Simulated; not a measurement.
A computed series for Mg2Sn: response to strain

Base system: Mg2Sn (space group Fm-3m, No. 225; a = 6.747 Å; relaxed with 0.1 eV smearing).

Strains are applied to the cell and any free atomic positions relax.

Level of theory: PBEsol, scalar-relativistic without spin-orbit coupling.

Candidates:
(a) isotropic strain −3.00 %
(b) isotropic strain +0.50 %
(c) isotropic strain +2.00 %

Notes on the quantities. energy relative to the base: free energy F.

**Question.** Order them by energy relative to the base, lowest first.

**Answer.** (b) isotropic strain +0.50 % (+0.8 meV/atom), (c) isotropic strain +2.00 % (+12 meV/atom), (a) isotropic strain −3.00 % (+31 meV/atom)

Stability against distortions was not tested.
